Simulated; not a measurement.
A geometry from early in the relaxation of a constructed model of the (000-1) surface of 4H silicon carbide, C-terminated, 2x2 Si adatom at H3 (bottom of the slab: 4 H on 4 bottom sites).

```
CELL_PARAMETERS angstrom
      6.18818     0.00000     0.00000
     -3.09409     5.35912     0.00000
      0.00000     0.00000    27.00000
ATOMIC_POSITIONS crystal
  Si 0.33333 0.16667 0.35854
  Si 0.83333 0.16667 0.35854
  Si 0.33333 0.66667 0.35854
  Si 0.83333 0.66667 0.35854
  C  0.00000 0.00000 0.38202
  C  0.50000 0.00000 0.38202
  C  0.00000 0.50000 0.38202
  C  0.50000 0.50000 0.38202
  Si 0.00000 0.00000 0.45235
  Si 0.50000 0.00000 0.45235
  Si 0.00000 0.50000 0.45235
  Si 0.50000 0.50000 0.45235
  C  0.16667 0.33333 0.47557
  C  0.66667 0.33333 0.47557
  C  0.16667 0.83333 0.47557
  C  0.66667 0.83333 0.47557
  Si 0.16667 0.33333 0.54612
  Si 0.66667 0.33333 0.54612
  Si 0.16667 0.83333 0.54612
  Si 0.66667 0.83333 0.54612
  C  0.00000 0.00000 0.56960
  C  0.50000 0.00000 0.56960
  C  0.00000 0.50000 0.56960
  C  0.50000 0.50000 0.56960
  Si 0.00000 0.00000 0.63993
  Si 0.50000 0.00000 0.63993
  Si 0.00000 0.50000 0.63993
  Si 0.50000 0.50000 0.63993
  C  0.33333 0.16667 0.66315
  C  0.83333 0.16667 0.66315
  C  0.33333 0.66667 0.66315
  C  0.83333 0.66667 0.66315
  H  0.33333 0.16667 0.30372
  H  0.83333 0.16667 0.30372
  H  0.33333 0.66667 0.30372
  H  0.83333 0.66667 0.30372
  Si 0.16667 0.33333 0.69628
```

Set-up: 37 atoms, 10.6 Å thick at the start with caps and adatoms (thin: gaps and levels are the slab's own); mesh 5x5x1; 0.025 eV smearing; dipole correction on; one frame; held to the start's symmetry, so lower structures may exist; no spin, no spin-orbit, no U.

Problem. Which of the free atoms feel forces over three tenths of the largest with PBE, and what are they? Held atoms (counted from 1): 1, 2, 3, 4, 5, 6, 7, 8.

Solution. 

| atom | Fx (eV/Å) | Fy | Fz |
|---|---|---|---|
| Si25 | 0.00 | -4.09 | -0.85 |
| Si27 | -3.54 | 2.04 | -0.85 |
| Si28 | 3.54 | 2.04 | -0.85 |
| C29 | -2.10 | 1.21 | 0.18 |
| C30 | 2.10 | 1.21 | 0.18 |
| C31 | 0.00 | -2.42 | 0.18 |
| Si26 | 0.00 | 0.00 | 2.00 |
| Si37 | 0.00 | 0.00 | 1.86 |
| C32 | 0.00 | 0.00 | -1.27 |
